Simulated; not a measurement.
Take Hf in the hcp (Mg type) structure (space group P6_3/mmc, No. 194; relaxed with 0.1 eV smearing) as the base.

```xyz
2
Lattice="3.2040 0.0000 0.0000 -1.6020 2.7747 0.0000 0.0000 0.0000 5.0726" Properties=species:S:1:pos:R:3 pbc="T T T"
Hf     1.6020     0.9249     3.8044
Hf     0.0000     1.8498     1.2681
```

Cartesian axes are those of the cell as printed.

Calculations: PBE/PAW, no SOC.

It is then changed as follows: the cell is stretched by 3.00 % along x with no lateral relaxation; the atoms relax in the strained cell.

Problem. Predict the stress tensor and what it implies for the stiffness.

Solution. Stress of the strained cell less that of the base (GPa, compression positive):
```
   -4.7     0.0     0.0
    0.0    -2.2     0.0
    0.0     0.0    -2.0
```

Then −Δσ_ii/ε with ε = 0.0300 gives secant stiffness values (nonlinear terms included at this strain): C11 ≈ 156 GPa, C12 ≈ 73 GPa and C13 ≈ 66 GPa.

As a check, the harmonic strain energy −½ V₀ Δσ:ε is 9.9 meV/atom; the computed energy rise is 10 meV/atom.

No phonon test of stability was made. All final runs are without spin polarisation.
